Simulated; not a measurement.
Al (fcc), Σ5 (310) [001] symmetric tilt. One Fe atom replaces one Al atom in a bicrystal of 28 atoms (one solute to 26 Å² of one boundary, a high coverage); atoms relaxed, cell held. Energies count from the site farthest from both boundaries, which lies only 4.3 Å away; negative means that the solute is drawn to the site. The cell is neutral. k-points: Γ-centred 5×8×2 mesh; occupations: Fermi-Dirac, 0.10 eV; spin-polarised, moments started parallel. Spin-orbit coupling is left out.

Sites tried, by distance from the nearest boundary plane (Å): 0.00, 0.00, 1.30, 1.79.

### Question
Does Fe segregate by PBE, and with what energy at each site?

### Answer
0.00 Å: -0.54 eV; 0.00 Å: 1.11 eV; 1.30 Å: -0.31 eV; 1.79 Å: 0.00 eV. The most favoured site tried binds it by 0.54 eV.
